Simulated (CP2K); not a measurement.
# A short convergence ladder for AlSb (F-43m, 2 atoms in the cell)

```
CELL_PARAMETERS angstrom
      4.32861     0.00000     0.00000
      2.16431     3.74869     0.00000
      2.16431     1.24956     3.53430
ATOMIC_POSITIONS crystal
  Al 0.00000 0.00000 0.00000
  Sb 0.25000 0.25000 0.25000
```

Base method: PBE, GPW, TZVP-MOLOPT-SR-GTH basis, GTH-PBE potentials (GTH_POTENTIALS) run with CP2K 2026.2.

Base settings: CUTOFF = 400 Ry; REL_CUTOFF = 40 Ry; SMEAR/METHOD = FERMI_DIRAC; ELECTRONIC_TEMPERATURE = 116.05 K; KPOINTS/SCHEME = MONKHORST-PACK 4 4 4; GAMMA_CENTERED = T; XC_FUNCTIONAL = PBE; Al/BASIS_SET = TZVP-MOLOPT-SR-GTH-q3; Al/POTENTIAL = GTH-PBE-q3; Sb/BASIS_SET = TZVP-MOLOPT-SR-GTH-q5.

**Zone-centre phonons against the mesh**

In this ladder: EPS_SCF = 1e-08; no smearing (SMEAR section left out); EXTRAPOLATION = USE_GUESS; DX = 0.01 bohr. Moved along: GAMMA_CENTERED.

Frequencies are those of the unrelaxed cell, without the LO-TO term of polar crystals.

Only quantities that move along the ladder and can be compared are tabulated.

```csv
KPOINTS/SCHEME,highest zone-centre frequency (cm⁻¹)
MONKHORST-PACK 3 3 3,331.7
MONKHORST-PACK 5 5 5,327.1
MONKHORST-PACK 6 6 6,326.6
MONKHORST-PACK 7 7 7,326.3
MONKHORST-PACK 9 9 9,326.2
MONKHORST-PACK 11 11 11,326.1
```

Coarsest KPOINTS/SCHEME that holds the highest zone-centre frequency within 5 cm⁻¹ of the last step, with all finer ones: MONKHORST-PACK 5 5 5; the step before is off by 5.6 cm⁻¹.

On the base run: the starting cell has typed, rounded lattice constants, without a prior relaxation at this level. Its lattice was rescaled by up to half a per cent. Values carry the incompleteness of an atom-centred basis. In the base run, with a pressure of about 3 GPa the cell is away from its equilibrium volume at this level.
